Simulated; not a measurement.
O on the 1x1 (111) surface of fcc Pd, one in a 3x3 cell, started at the site 'hollow Pd-Pd-Pd over Pd at depth 4.5 Å'

Method: PBE (plane waves to 420 eV, PAW).

Slab: 37 atoms, 6.8 Å thick at the start under the adsorbate (thin: gaps and levels are the slab's own); k 4x4x1, smearing 0.1 eV, dipole-corrected; 18 atoms held, the rest relaxed; start symmetry kept, larger cells not searched; no spin, no spin-orbit, no U, no dispersion correction. At the end it is bonded to 3 Pd. In PBE it is, or lies within 0.03 eV of, the lowest of the starts that converged.

| Quantity | Result |
|---|---|
| adsorption energy against ½ O2(g) | -1.39 eV |
| work function of the top face | 5.44 eV |
| change of the work function | 0.21 eV |
| change of the step from the bottom to the top vacuum level, against the clean slab | 0.21 eV |
| energy released by relaxation | 0.28 eV |
| height of the binding atom over the mean of the host atoms within 0.3 Å of the top one | 113.0 pm |
| nearest host atoms of the binding atom | Pd at 1.99 Å, Pd at 1.99 Å, Pd at 1.99 Å |
| largest move of a host atom | 0.08 Å |

A negative adsorption energy means that the adsorbate is more stable on the surface than in its reference.
